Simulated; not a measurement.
Input and output of a self-consistent single point for the (001) slab of InAgTe2 (cut from a parent of space group no. 122; 16 atoms in the cell).

Method of the run: PBE, PAW files (plane waves).

```
AgInTe2
1.0
    6.57134     0.00000     0.00000
    0.00000     6.57134     0.00000
    0.00000     0.00000    21.25990
In Ag Te
4 4 8
Direct
  0.50000   0.50000   0.76482
  0.50000   0.00000   0.31085
  0.00000   0.00000   0.46217
  0.00000   0.50000   0.61349
  0.00000   0.00000   0.76482
  0.00000   0.50000   0.31085
  0.50000   0.50000   0.46217
  0.50000   0.00000   0.61349
  0.24635   0.25000   0.23519
  0.75000   0.25365   0.38651
  0.75365   0.75000   0.23519
  0.25000   0.74635   0.38651
  0.74635   0.75000   0.53783
  0.25000   0.75365   0.68916
  0.25365   0.25000   0.53783
  0.75000   0.24635   0.68916
```

Reference input (self-consistent single point, DFT, PBE, plane waves, PAW files): basis.ecutwfc = 420 eV; kpoints.mp_grid.grid = 3 3 1; hamiltonian.xc = pbe; hamiltonian.pseudopotentials = {kind: paw} (the program's default PAW files); scf.occupations.method = fermi_dirac; scf.occupations.width = 0.1 eV; efield.axis = 3; efield.dipole_correction = true. This run's input differs from it in these lines:

Input:
```diff
@@ -24,3 +24,3 @@
 basis:
-  ecutwfc: 420.0
+  ecutwfc: 210.0
 kpoints:
```

Output (repeated stretches shortened):

```
SCF iter   1: F=—  HF=-108533.603337 eV  |F-HF|=—  |Δ(HF+E_count)|=         —  Δρ=4.76e-2  dr2=3.21e1  ethr=3.10e-3  p=0.005 e·Å  D=9.15e-4 V/Å  ΔV_dip=-0.02 eV  dr2_dipole=2.12e1  V_vac-E_F(+/−)=5.15/5.19 eV  ⟨swp⟩=6.2  Hψ=2921  notcnv=0  defer=40
all-band conjugate gradients solve this SCF's bands
efield: sawtooth ramp at fractional position 0.9500 (placed from the atoms, in the widest stretch of the axis that holds none …
   [... lines left out ...]
WARN: efield: at this solve's end the planar-averaged density reaches 4.26e-4 e/Å³ inside the ramp window [0.9030, 0.0970] (bound 1e-5 e/Å³) …
SCF 1 converged in 14 iterations: F = -108525.616683 eV  dr2 = 1.13e-8
Free energy (F): -108525.616683 eV
Internal energy: -108525.334479 eV  (E = F + TS)
E sigma→0 (E₀):  -108525.475581 eV
Entropy (-TS):   -0.282203 eV (-17.638 meV/atom)
Fermi energy:    2.359643 eV
Dipole field:    D = 0.086321 V/Å  (p = 0.437951 e·Å, saw-weighted, corrected)
Work function:   Φ+ = withheld (plateau slope 6.7e-2 eV/Å)   Φ− = withheld (plateau slope 5.8e-2 eV/Å)
Levels:          The Fermi level and band energies are counted from a zero that moves with the ramp; work functions are not
Vacuum region:   at the solve's end the planar-averaged density reaches 4.26e-4 e/Å³ inside the ramp window [0.9030, 0.0970] (bound 1e-5 e/Å³)
--- Forces (eV/Å), atoms counted from 1 ---
  atom   1  In     0.00000000     0.00000000     0.97665594
   [... lines left out ...]
  atom  10  Te     0.05263826     0.23408851     0.24563322
  atom  11  Te    -0.03990615     0.02579680     0.48222616
  atom  12  Te    -0.05263826    -0.23408851     0.24563322
  atom  13  Te    -0.23124501    -0.09845482     0.08032013
  atom  14  Te    -0.39166918     0.47907585    -0.08965145
  atom  15  Te     0.23124501     0.09845482     0.08032013
  atom  16  Te     0.39166918    -0.47907585    -0.08965145
```

The run converged in 14 iterations. Against the reference run the free energy rises by 4.35 eV/atom and the largest force goes from 1.232 to 1.000 eV/Å.

The starting cell comes from a database of computed structures (which also holds hypothetical and non-ambient phases and stackings), without a prior relaxation at this level. The slab is cut from that crystal, and its faces are unrelaxed. Its lattice was rescaled in the plane by a random factor within 2.5 % of one. Spin polarisation is off, though cut faces can carry moments; the slab shows no gap. The cutoff lies below the one recommended for these files.
